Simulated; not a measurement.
AlAs in the zinc blende type, held in plane at the (001) lattices named and relaxed along the normal at PBE; compressive side. Left out are strains over 5 %, unequal in-plane strains and gaps under 0.1 eV.

Calculation: PBE (plane waves to 420 eV, PAW). Spin–orbit coupling is left out; PBE gaps are too small against experiment.

```json
[
 {"in-plane lattice of": "Si", "in-plane strain (%)": "-4.490", "PBE gap (eV)": "1.12"},
 {"in-plane lattice of": "GaP", "in-plane strain (%)": "-3.870", "PBE gap (eV)": "withheld"},
 {"in-plane lattice of": "AlP", "in-plane strain (%)": "-3.840", "PBE gap (eV)": "1.18"},
 {"in-plane lattice of": "AlAs -3 %", "in-plane strain (%)": "-2.990", "PBE gap (eV)": "1.26"},
 {"in-plane lattice of": "Ge -2 %", "in-plane strain (%)": "-1.350", "PBE gap (eV)": "1.40"},
 {"in-plane lattice of": "AlAs -1 %", "in-plane strain (%)": "-0.9900", "PBE gap (eV)": "1.43"}
]
```

Q: Fit y = a + b x to the rows shown by least squares, with x the second column and y the third, and predict the withheld row.

A: The fit gives a = 1.519 and b = 0.0884, with a root-mean-square miss of 0.003 on the rows shown. At x = -3.870 it predicts 1.18; the run gives 1.18, a miss of 0.00.
